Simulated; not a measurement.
Base system: Fe in the bcc (W type) structure (space group Im-3m, No. 229; a = 2.787 Å; ferromagnetic).

The other end (x = 1) is Be in the bcc (W type) structure (space group Im-3m, No. 229; a model cell, its experimental status unchecked): 7.74 Å³/atom, gap zero; this end may not be an ambient phase.

All numbers come from PBEsol, no spin-orbit coupling.

Be replaces a fraction x of Fe; each row is one arrangement (x, atoms in the cell, starting space group or random), fully relaxed.

One change was made to it. Results:

| quantity | base | after |
|---|---|---|
| deviation of the volume from the linear (Vegard-type) interpolation | – | -1.6 % |
| mixing energy (to 0.01 eV only: unlike meshes or grids) (against an end that may be hypothetical) | – | -0.21 eV/atom |
| largest site moment | 2.12 μB | 1.80 μB |
| shortest interatomic distance | 2.414 Å | 2.198 Å |

**Question.** Name the change that was made.
A. x(Be) = 0.25, 4 atoms, P4/mmm
B. x(Be) = 0.5, 4 atoms, P2_1/m
C. x(Be) = 0.333, 3 atoms, P-3m1
D. x(Be) = 0.25, 4 atoms, R-3m

**Answer.** B, x(Be) = 0.5, 4 atoms, P2_1/m. For comparison, the mixing energy in the other runs: x(Be) = 0.25, 4 atoms, P4/mmm gives -0.06 eV/atom; x(Be) = 0.333, 3 atoms, P-3m1 gives -0.11 eV/atom; x(Be) = 0.25, 4 atoms, R-3m gives -0.06 eV/atom.

The magnetic state is the one reached from the starting moments; the real material's order can differ, and small cells can't hold many antiferromagnetic ones. These are small ordered cells, not random alloys; other orderings at the same x differ. No phonon test of stability was made. The base started in Fmmm and relaxed to Im-3m at this level. This is not the structure that Be has at room temperature and ambient pressure.
